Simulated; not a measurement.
**ZrSeS (P3m1, No. 156, 3 atoms in the cell; start mp-1215215): properties by level of theory**

```csv
level (code),equilibrium lattice constant a (Å),c axis length (Å)
PBEsol,3.678,6.024
PBE-D3(BJ),3.685,5.887
r²SCAN,3.749,6.269
r²SCAN+rVV10,3.731,6.030
```

Caveats: the relaxation could not lower the start's symmetry, so the cell can be a saddle point above a distorted one (PBE-D3(BJ)). The program's density-functional and Hartree–Fock values are scalar-relativistic unless marked +SOC, with PAW data made under PBE.

A start named mp-… is a Materials Project structure, which need not be a measured phase.

The program is a first-principles code.
